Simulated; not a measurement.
## HfN, alloy series

The reference is HfN in the rock salt structure (space group Fm-3m, No. 225; a = 4.548 Å).

The other end (x = 1) is TaN in the rock salt structure (space group Fm-3m, No. 225): 10.77 Å³/atom, gap zero; this end may not be an ambient phase.

Ta replaces a fraction x of Hf; each row is one arrangement (x, atoms in the cell, starting space group or random), fully relaxed.

All numbers come from PBE (plane waves to 420 eV, PAW, no SOC).

Notes on the quantities. mixing energy: to 0.01 eV only: unlike meshes or grids.

```
variant                        mixing energy      density  shortest interatomic distance
-----------------------------  -------------  -----------  -----------------------------
base                                       –  13.59 g/cm³                        2.274 Å
x(Ta) = 0.5, 4 atoms, P4/mmm   +0.01 eV/atom  14.31 g/cm³                        2.239 Å
x(Ta) = 0.75, 8 atoms, Pmmm     0.00 eV/atom  14.67 g/cm³                        2.209 Å
x(Ta) = 0.75, 8 atoms, Cmmm    -0.01 eV/atom  14.68 g/cm³                        2.210 Å
x(Ta) = 0.75, 8 atoms, I4/mmm   0.00 eV/atom  14.67 g/cm³                        2.209 Å
```

Each cell is one ordered arrangement of few atoms, which overstates ordering effects compared with a random alloy. Stability against distortions was not tested. All final runs are without spin polarisation. An odd electron count without spin: HfTaN2, HfN and HfTa3N4. This is not the structure that TaN has at room temperature and ambient pressure.

The program is a first-principles code.
